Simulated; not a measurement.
Symmetric slabs, relaxed from ideal cuts in 1x1 cells, of elemental solids: work function (eV) by functional, in the program (plane waves, PAW). All structures are PBE's; the other columns are single points with references at the same level. No spin-orbit coupling, Hubbard U or dispersion. The rows are a random draw from the class, without slabs that broke up, higher cuts of a face and adsorbates that left their site.

```
system                                               PBE (eV)  r2SCAN (eV)
---------------------------------------------------  --------  -----------
fcc Ir (311), ideal cut with outer spacing 1.17 Å        5.30         5.35
fcc Au (331), ideal cut with outer spacing 0.95 Å        5.02         5.02
hcp Be (33-61), ideal cut with outer spacing 0.19 Å      4.23            ?
hcp Cd (11-23), ideal cut with outer spacing 0.59 Å      3.93         3.98
hcp Mg (30-32), ideal cut with outer spacing 0.87 Å      3.65         3.71
fcc La (320), ideal cut with outer spacing 0.73 Å        2.82         2.80
hcp Re (11-22), ideal cut with outer spacing 1.18 Å      4.53         4.54
hcp Ti (10-12), ideal cut with outer spacing 0.57 Å      3.54         3.54
```

**Question.** Fit a straight line y = a·x + b by least squares to the 7 complete rows (x: PBE (eV); y: r2SCAN (eV)).

**Answer.** the means are x̄ = 4.1129 and ȳ = 4.1343; Σ(x − x̄)² = 4.6535 and Σ(x − x̄)(y − ȳ) = 4.7060, so a = 1.011 and b = ȳ − a·x̄ = -0.025. The largest residual is 0.044.

**Question.** What does the line predict for the withheld row, hcp Be (33-61), ideal cut with outer spacing 0.19 Å, and what did the calculation give?

**Answer.** the line gives 4.25; the calculation gave 4.22, a miss of -0.03, of the size of the fitted rows' scatter and rounding.

The program is a quantum-chemistry and plane-wave code.
